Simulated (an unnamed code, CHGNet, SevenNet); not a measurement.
**LiNbO3 (R-3c, No. 167; start mp-552588; high-temperature phase): properties by level of theory**

```json
[
 {"level (code)": "CHGNet 0.3.0 (CHGNet)", "lattice parameter a (Å)": "5.260", "lattice parameter c (Å)": "13.981"},
 {"level (code)": "CHGNet-r²SCAN (CHGNet)", "lattice parameter a (Å)": "5.193", "lattice parameter c (Å)": "13.818"},
 {"level (code)": "SevenNet-0 (SevenNet)", "lattice parameter a (Å)": "5.273", "lattice parameter c (Å)": "13.900"},
 {"level (code)": "SevenNet-l3i5 (SevenNet)", "lattice parameter a (Å)": "5.270", "lattice parameter c (Å)": "13.902"},
 {"level (code)": "LDA (unnamed code)", "lattice parameter a (Å)": "5.124", "lattice parameter c (Å)": "(withheld)"},
 {"level (code)": "PBEsol (unnamed code)", "lattice parameter a (Å)": "(withheld)", "lattice parameter c (Å)": "13.648"}
]
```

Problem. Some entries are withheld; supply them.

Solution. 
- LDA (unnamed code), lattice parameter c (Å): 13.557
- PBEsol (unnamed code), lattice parameter a (Å): 5.182

Caveats: the relaxation could not lower the start's symmetry, so the cell can be a saddle point above a distorted one (CHGNet 0.3.0, CHGNet-r²SCAN, SevenNet-0, SevenNet-l3i5, LDA, PBEsol). The unnamed code's density-functional and Hartree–Fock values are scalar-relativistic unless marked +SOC, with PAW data made under PBE.

A start named mp-… is a Materials Project structure, which can be a computed phase never made.
